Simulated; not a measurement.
PbTe: pressure series

Take PbTe in the rock salt structure (space group Fm-3m, No. 225; a = 6.5353 Å) as the base.

Cell and atoms are relaxed at each pressure.

Calculations: r2SCAN, without spin-orbit coupling, earlier PAW set, Γ-centred 9 × 9 × 9 k-mesh. This mesh leaves out the L point, where PbTe has its band edges, so gaps read on it come out too large.

| change | lattice parameter a | band gap | width of the top valence band |
|---|---|---|---|
| base | 6.535 Å | 1.10 eV | 2.76 eV |
| pressure −2 GPa | 6.653 Å | 1.19 eV | 2.44 eV |
| pressure −1 GPa | 6.591 Å | 1.15 eV | 2.61 eV |
| pressure 0.3 GPa | 6.520 Å | 1.08 eV | 2.80 eV |
| pressure 0.7 GPa | 6.501 Å | 1.06 eV | 2.86 eV |
| pressure 1.5 GPa | 6.464 Å | 1.03 eV | 2.97 eV |
| pressure 3 GPa | 6.402 Å | 0.96 eV | 3.17 eV |
| pressure 5 GPa | 6.330 Å | 0.87 eV | 3.40 eV |
| pressure 7.5 GPa | [?] | [?] | [?] |
| pressure 10 GPa | 6.187 Å | 0.66 eV | 3.93 eV |

Task: Some entries are withheld; estimate them.

Result: 
- pressure 7.5 GPa, lattice parameter a: 6.253 Å
- pressure 7.5 GPa, band gap: 0.76 eV
- pressure 7.5 GPa, width of the top valence band: 3.68 eV

With Pb and Te present, leaving out spin-orbit coupling can change the band edges. Load acts through the strain it causes; cell and atoms are relaxed under it. No phonon test of stability was made. No other phases were tried under pressure.
